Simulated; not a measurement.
**metastable zinc-blende GaN: the defect H interstitial**

Computed with PBE, PAW (plane waves to 420 eV). Cell: 64 sites, 2×2×2; final energies on a 2×2×2 shifted mesh. Site at the start: void with 4Ga nearest. Finite-size correction: monopole term and site-potential alignment. Dielectric constants: PBE linear response of the host. Host gap at this level: 1.54 eV. These values are not converged in cell size to better than tenths of an eV. The semilocal functional narrows the gap, so deep levels can fall outside it. Spin–orbit coupling is left out. Each state is the lowest found from its start.

Formation energies E_f are given with the Fermi level at the valence-band maximum. Chemical conditions: Ga-rich (Δμ(H) = -0.045 eV, bounded by NH3 molecule; only phases computed here count, gases as isolated molecules at 0 K); N-rich (Δμ(H) = -0.34 eV, bounded by NH3 molecule; only phases computed here count, gases as isolated molecules at 0 K). Reference phases: H: H2 molecule in a box.

The name describes the start; the neighbours show where the added atom ended.

| charge | moment (μB) | largest move off a lattice site (Å) | neighbours of the added atom at the end (Å) | image correction with alignment (eV) | E_f, Ga-rich (eV) | E_f, N-rich (eV) |
|---|---|---|---|---|---|---|
| +1 | not spin-polarised | 0.17 | N 1.04, Ga 2.09, Ga 2.09, Ga 2.09, N 2.33, N 2.33, N 2.33 | 0.19 | 0.14 | 0.43 |
| 0* | fractional | 0.18 | N 1.04, Ga 2.09, Ga 2.09, Ga 2.09, N 2.33, N 2.33, N 2.33 | – | – | – |
| −1* | not spin-polarised | 0.22 | N 1.04, Ga 2.10, Ga 2.10, Ga 2.10, N 2.31, N 2.31, N 2.31 | – | – | – |

* At this level the carrier isn't localised at the defect: at charge 0 electrons occupy the conduction band; at charge −1 electrons occupy the conduction band. Such a state is shallow or no state of the defect, and this cell gives it no level.

Starting moments that weren't kept: charge 0 began with 1 μB and ended with 0.5.

No other site or start that was run ended lower by more than 0.1 eV.

Flagged in the runs: a doubtful potential alignment.
